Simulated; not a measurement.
**Hypothetical R3c PbZrO3, response to strain**

Base system: PbZrO3 (space group R3c, No. 161; a hypothetical phase, not in the database extracts checked).

```
PbZrO3
1.0
    2.92144     1.68669     4.80943
   -2.92144     1.68669     4.80943
    0.00000    -3.37338     4.80943
Pb Zr O
2 2 6
Direct
  0.71491   0.71491   0.71491
  0.21491   0.21491   0.21491
  0.98503   0.98503   0.98503
  0.48503   0.48503   0.48503
  0.79266   0.26501   0.69211
  0.26501   0.69211   0.79266
  0.69211   0.79266   0.26501
  0.29266   0.19211   0.76501
  0.19211   0.76501   0.29266
  0.76501   0.29266   0.19211
```

Cartesian axes are those of the cell as printed.

Strains are applied to the cell and any free atomic positions relax.

Method: PBEsol, PAW, 420 eV (spin-orbit coupling left out).

Notes on the quantities. energy relative to the base: free energy F.

```tsv
case	band gap	gap character	space group	energy relative to the base
base	2.95 eV	direct at F	R3c (No. 161)	0 meV/atom
isotropic strain −2.18 %	2.87 eV	direct at F	R3c (No. 161)	+26 meV/atom
isotropic strain +1.60 %	3.04 eV	direct at F	R3c (No. 161)	+9.6 meV/atom
tensor shear ε_xy = −3.19 %	2.61 eV	direct at V	P1 (No. 1)	+10 meV/atom
tensor shear ε_xy = +2.47 %	2.70 eV	direct at V	P1 (No. 1)	+6.3 meV/atom
```

With Pb present, leaving out spin-orbit coupling can change the band edges. Stability against distortions was not tested. k-point labels follow each cell's own Brillouin zone.
